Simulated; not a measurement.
Arrangements of (Ga,In)P (zinc blende start, 64 atoms, Ga 0.500, In 0.500; order 0 is random, negative favours unlike neighbours; against end members of that type):

A. P1 cell, first-shell order 0.00
B. P1 cell, first-shell order -0.02
C. P1 cell, first-shell order -0.21
D. P1 cell, first-shell order +0.21

All values below come from PBE (plane waves to 420 eV, PAW). No spin–orbit coupling; PBE gaps are too small against experiment.

Question: Order them by mixing enthalpy, lowest first.

Answer: C (37 meV/site), A (45 meV/site), B (47 meV/site), D (52 meV/site)
